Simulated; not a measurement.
Starting structure for H2O on the 1x1 (111) surface of fcc Al, one in a 2x2 cell, started at the site 'hollow Al-Al-Al over Al at depth 2.3 Å'.

```xyz
19
Lattice="5.7162 0.0000 0.0000 -2.8581 4.9504 0.0000 0.0000 0.0000 26.5000" Properties=species:S:1:pos:R:3 pbc="T T T"
Al     0.0000     1.6501     9.7631
Al    -1.4290     4.1253     9.7631
Al     2.8581     1.6501     9.7631
Al     1.4290     4.1253     9.7631
Al     1.4290     0.8251    12.1036
Al     0.0000     3.3002    12.1036
Al     4.2871     0.8251    12.1036
Al     2.8581     3.3002    12.1036
Al     0.0000     0.0000    14.3964
Al    -1.4290     2.4752    14.3964
Al     2.8581     0.0000    14.3964
Al     1.4290     2.4752    14.3964
Al     0.0000     1.6501    16.7369
Al    -1.4290     4.1253    16.7369
Al     2.8581     1.6501    16.7369
Al     1.4290     4.1253    16.7369
O      0.0000     0.0000    18.3769
H      0.6000     0.7700    18.5269
H      0.6000    -0.7700    18.5269
```

Level of theory: PBE (plane waves to 420 eV, PAW).

Slab: 19 atoms, 7.0 Å thick at the start under the adsorbate (thin: gaps and levels are the slab's own); k 6x6x1, smearing 0.1 eV, dipole-corrected; 8 atoms held, the rest relaxed; no symmetry held; no spin, no spin-orbit, no U, no dispersion correction. Held atoms (counted from 1): 1, 2, 3, 4, 5, 6, 7, 8.

Q: Which atoms move most when this structure relaxes, how far, and what energy is gained?

A: the energy falls by 1.87 eV. At the end it is bonded to Al. In PBE it is, or lies within 0.03 eV of, the lowest of the starts that converged. Moves over a fifth of the largest (Å, atoms counted from 1):

```tsv
atom	Δx	Δy	Δz
H18	-1.46	-0.66	0.68
O17	-1.26	-0.78	0.71
H19	-1.12	-0.64	0.68
```

Path of the relaxation:

```csv
step,E − E_final (eV),largest force component (eV/Å)
1,1.871,2.039
3,0.751,1.089
6,0.281,0.415
8,0.155,0.227
10,0.099,0.103
12,0.052,0.200
15,0.002,0.118
17,0.000,0.009
```
